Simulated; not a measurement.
Hf on the 1x1 (110) surface of bcc Mo, one in a 2x2 cell, energies for each (28.3 Å²). Energies are against an atom of hcp Hf, without zero-point or thermal terms; each row is named by its start.

These are PBE (plane waves to 420 eV, PAW) values and carry that method's errors.

Task: Which site binds most strongly?
A) bridge Mo-Mo (span 2.7 Å)
B) bridge Mo-Mo (span 3.2 Å)
C) top Mo

Result: B, bridge Mo-Mo (span 3.2 Å). Adsorption energies: bridge Mo-Mo (span 3.2 Å) 0.53 eV; bridge Mo-Mo (span 2.7 Å) 0.82 eV; top Mo 1.32 eV.
